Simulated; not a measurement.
End structure of NH3 on the 1x1 (100) surface of rock-salt TiC (cut with top plane C + Ti), one in a 2x2 cell, started at the site 'top Ti':

Host crystal: rock-salt TiC, a metal or without a clear band gap (PBE).

```yaml
crystal:
  lattice:
    - [6.12783, 0.00000, 0.00000]
    - [0.00000, 6.12783, 0.00000]
    - [0.00000, 0.00000, 25.50000]
  atoms:
    - { symbol: C, position: [0.00000, 0.00000, 0.37102] }
    - { symbol: C, position: [0.00000, 0.50000, 0.37102] }
    - { symbol: C, position: [0.50000, 0.00000, 0.37102] }
    - { symbol: C, position: [0.50000, 0.50000, 0.37102] }
    - { symbol: Ti, position: [0.25000, 0.25000, 0.37574] }
    - { symbol: Ti, position: [0.25000, 0.75000, 0.37574] }
    - { symbol: Ti, position: [0.75000, 0.25000, 0.37574] }
    - { symbol: Ti, position: [0.75000, 0.75000, 0.37574] }
    - { symbol: C, position: [0.25000, 0.25000, 0.45751] }
    - { symbol: C, position: [0.25000, 0.75000, 0.45751] }
    - { symbol: C, position: [0.75000, 0.25000, 0.45751] }
    - { symbol: C, position: [0.75000, 0.75000, 0.45751] }
    - { symbol: Ti, position: [0.00000, 0.00000, 0.45820] }
    - { symbol: Ti, position: [0.00000, 0.50000, 0.45820] }
    - { symbol: Ti, position: [0.50000, 0.00000, 0.45820] }
    - { symbol: Ti, position: [0.50000, 0.50000, 0.45820] }
    - { symbol: C, position: [0.00006, 0.00000, 0.54253] }
    - { symbol: C, position: [0.00000, 0.50000, 0.54226] }
    - { symbol: C, position: [0.50002, 0.00000, 0.54246] }
    - { symbol: C, position: [0.50003, 0.50000, 0.54253] }
    - { symbol: Ti, position: [0.25105, 0.24899, 0.54191] }
    - { symbol: Ti, position: [0.25105, 0.75101, 0.54191] }
    - { symbol: Ti, position: [0.74903, 0.24899, 0.54189] }
    - { symbol: Ti, position: [0.74903, 0.75101, 0.54189] }
    - { symbol: C, position: [0.24859, 0.25147, 0.62917] }
    - { symbol: C, position: [0.24859, 0.74853, 0.62917] }
    - { symbol: C, position: [0.75118, 0.25111, 0.62920] }
    - { symbol: C, position: [0.75118, 0.74889, 0.62920] }
    - { symbol: Ti, position: [0.00006, 0.00000, 0.62366] }
    - { symbol: Ti, position: [0.00007, 0.50000, 0.62374] }
    - { symbol: Ti, position: [0.50044, 0.00000, 0.62783] }
    - { symbol: Ti, position: [0.50013, 0.50000, 0.62365] }
    - { symbol: N, position: [0.49307, 0.00000, 0.71940] }
    - { symbol: H, position: [0.64592, 0.00000, 0.73520] }
    - { symbol: H, position: [0.41127, 0.13528, 0.73194] }
    - { symbol: H, position: [0.41127, 0.86472, 0.73194] }
```

Slab: 36 atoms, 6.6 Å thick at the start under the adsorbate (thin: gaps and levels are the slab's own); k 5x5x1, smearing 0.1 eV, dipole-corrected; 16 atoms held, the rest relaxed; start symmetry kept, larger cells not searched; no spin, no spin-orbit, no U, no dispersion correction. At the end it is bonded to Ti. In PBE it is, or lies within 0.03 eV of, the lowest of the starts that converged.

A negative adsorption energy means that the adsorbate is more stable on the surface than in its reference.

### Question
Predict the change of the step from the bottom to the top vacuum level, against the clean slab from PBE.

### Answer
-1.76 eV

### Question
What is the computed adsorption energy against NH3(g) (PBE)?

### Answer
-0.57 eV

### Question
Estimate the change of the work function that PBE returns for this input.

### Answer
-1.75 eV

### Question
Predict the work function of the top face from PBE.

### Answer
2.70 eV
